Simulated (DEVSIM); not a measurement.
System: Ru/ZrO2/p-Ge capacitor, at 300 K.

| layer (left to right) | material | thickness (nm) | Na (cm⁻³) |
|---|---|---|---|
| 1 | ZrO2 | 15.0 | - |
| 2 | Ge | 940 | 4e17 |

Metal gate on the left, work function 4.7 eV. Fixed charge at the semiconductor interface 0 cm⁻² (in units of +e); no interface traps.

Constants are typed, rounded textbook-type inputs, not results; the design itself was drawn at random and stands for no fabricated device. Values at 300 K.

```
parameter      ZrO2       Ge
-------------  ----  -------
gap (eV)        5.7    0.664
affinity (eV)   2.6        4
permittivity     25       16
Nc (cm⁻³)         -  1.04e19
Nv (cm⁻³)         -     6e18
```

DEVSIM, 1D Poisson equation in equilibrium, Boltzmann statistics, complete ionisation; no quantum confinement or tunnelling. Metal contacts follow the ideal Schottky-Mott rule: no Fermi-level pinning, no interface dipoles.

Question: Give the band bending (positive: bands bend down) and minority sheet density.

Answer: 
```tsv
Vg (V)	ψs (V)	minority carriers (cm⁻²)
-0.1	-0.066	< 1e8
0.05	-0.023	< 1e8
0.2	0.048	< 1e8
0.35	0.144	< 1e8
0.5	0.256	< 1e8
0.65	0.374	3.1e8
0.8	0.494	2.8e10
0.95	0.575	5.2e11
```
